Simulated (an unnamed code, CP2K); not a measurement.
A CP2K input for a self-consistent single point of GaPPt5 (P4/mmm, 7 atoms in the cell) (DFT PBEsol, GPW, DZVP-MOLOPT-SR-GTH basis, GTH-PBE potentials (GTH_POTENTIALS)):

```
&GLOBAL
  PROJECT gappt5
  RUN_TYPE ENERGY_FORCE
  PRINT_LEVEL LOW
&END GLOBAL
&FORCE_EVAL
  METHOD Quickstep
  STRESS_TENSOR ANALYTICAL
  &DFT
    BASIS_SET_FILE_NAME BASIS_MOLOPT
    POTENTIAL_FILE_NAME GTH_POTENTIALS
    &QS
      METHOD GPW
      EPS_DEFAULT 1E-10
    &END QS
    &MGRID
      CUTOFF 600
      REL_CUTOFF 50
      NGRIDS 5
    &END MGRID
    &SCF
      SCF_GUESS ATOMIC
      EPS_SCF 1E-7
      MAX_SCF 100
      ADDED_MOS 18
      &DIAGONALIZATION
        ALGORITHM STANDARD
      &END DIAGONALIZATION
      &MIXING
        METHOD BROYDEN_MIXING
        ALPHA 0.2
        NBUFFER 8
        BETA 1.5
      &END MIXING
      &SMEAR ON
        METHOD GAUSSIAN
        SIGMA [eV] 0.1
      &END SMEAR
    &END SCF
    &KPOINTS
      SCHEME MONKHORST-PACK 7 7 4
      GAMMA_CENTERED T
    &END KPOINTS
    &XC
      &XC_FUNCTIONAL
        &PBE
          PARAMETRIZATION PBESOL
        &END PBE
      &END XC_FUNCTIONAL
    &END XC
    &PRINT
      &MO
        EIGENVALUES T
        OCCUPATION_NUMBERS T
        NDIGITS 8
        FILENAME mo
        &EACH
          QS_SCF 0
        &END EACH
        ADD_LAST NUMERIC
      &END MO
      &MULLIKEN OFF
      &END MULLIKEN
    &END PRINT
  &END DFT
  &SUBSYS
    &CELL
      A 3.84868000 0.00000000 0.00000000
      B 0.00000000 3.84868000 0.00000000
      C 0.00000000 0.00000000 6.76343100
      PERIODIC XYZ
    &END CELL
    &COORD
      SCALED
      Ga       0.50000000     0.50000000     0.00000000
      P        0.00000000     0.00000000     0.50000000
      Pt       0.00000000     0.50000000     0.28992000
      Pt       0.00000000     0.50000000     0.71008000
      Pt       0.50000000     0.00000000     0.28992000
      Pt       0.50000000     0.00000000     0.71008000
      Pt       0.00000000     0.00000000     0.00000000
    &END COORD
    &KIND Ga
      BASIS_SET DZVP-MOLOPT-SR-GTH
      POTENTIAL GTH-PBE-q13
    &END KIND
    &KIND P
      BASIS_SET DZVP-MOLOPT-SR-GTH
      POTENTIAL GTH-PBE-q5
    &END KIND
    &KIND Pt
      BASIS_SET DZVP-MOLOPT-SR-GTH
      POTENTIAL GTH-PBE-q18
    &END KIND
  &END SUBSYS
  &PRINT
    &FORCES ON
    &END FORCES
    &STRESS_TENSOR ON
    &END STRESS_TENSOR
  &END PRINT
&END FORCE_EVAL
```

### Question
Give the unnamed-code input for the same structure, mesh, smearing and functional.

### Answer
This is the input that was run; spellings and numerical settings could be chosen otherwise.

Unnamed-code input:
```yaml
crystal:
  lattice:
    - [3.848680, 0.000000, 0.000000]
    - [0.000000, 3.848680, 0.000000]
    - [0.000000, 0.000000, 6.763431]
  atoms:
    - { symbol: Ga, position: [0.500000, 0.500000, 0.000000] }
    - { symbol: P, position: [0.000000, 0.000000, 0.500000] }
    - { symbol: Pt, position: [0.000000, 0.500000, 0.289920] }
    - { symbol: Pt, position: [0.000000, 0.500000, 0.710080] }
    - { symbol: Pt, position: [0.500000, 0.000000, 0.289920] }
    - { symbol: Pt, position: [0.500000, 0.000000, 0.710080] }
    - { symbol: Pt, position: [0.000000, 0.000000, 0.000000] }
basis:
  ecutwfc: 420.0
kpoints:
  mp_grid: { grid: [7, 7, 4] }
hamiltonian:
  xc: pbesol
  pseudopotentials: { paw: { folder: ./paw }, kind: paw }
scf:
  occupations: { method: gaussian, width: 0.1 }
output:
  forces: true
  eigenvalues: true
  stress: true
```

Basis, cutoffs, solver keys and any potentials are the target program's own. This input uses DFT, PBEsol, plane waves, PAW files made with PBE.

The starting cell comes from a database of computed structures (which also holds hypothetical and non-ambient phases and stackings), without a prior relaxation at this level. Its lattice was rescaled by a random factor within 2.5 % of one.
